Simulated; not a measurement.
System: ZrAl₃ (I4/mmm, No. 139). Method: PBE-D4 (PAW).

Settings: plane-wave cutoff 500 eV, scalar-relativistic PAW data made under PBE.

Computed at the level's own relaxed cell.

**Question.** Predict the equilibrium volume per atom, lattice parameter a and lattice parameter c.

**Answer.** 
* **equilibrium volume per atom**: 17.00 Å³/atom
* **lattice parameter a**: 3.983 Å
* **lattice parameter c**: 17.147 Å

Static lattice: no zero-point or thermal effects.
